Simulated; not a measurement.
A computed series for ZnGeP2: response to strain

Take ZnGeP$_{2}$ in the chalcopyrite structure (space group I-42d, No. 122; a = 5.374 Å, c = 10.625 Å) as the base. Axes: x, y, z lie along a, b, c of the conventional cell.

Strains are applied to the cell and any free atomic positions relax.

The values are results of LDA (PAW, no SOC), not measurements.

Notes on the quantities. pressure: mean of the normal stresses, compression positive.

| variant | width of the top valence band | pressure | band gap |
|---|---|---|---|
| base | 1.56 eV | -0.01 GPa | 1.00 eV |
| uniaxial strain ε_zz = −3.00 % | 1.77 eV | 2.87 GPa | 0.83 eV |
| uniaxial strain ε_zz = −2.25 % | 1.73 eV | 2.11 GPa | 0.91 eV |
| uniaxial strain ε_zz = −1.50 % | ___ | ___ | ___ |
| uniaxial strain ε_zz = −0.75 % | 1.62 eV | 0.67 GPa | 0.98 eV |

Complete the table.


- uniaxial strain ε_zz = −1.50 %, width of the top valence band: 1.67 eV
- uniaxial strain ε_zz = −1.50 %, pressure: 1.38 GPa
- uniaxial strain ε_zz = −1.50 %, band gap: 0.95 eV

Whether these cells are dynamically stable was not tested.
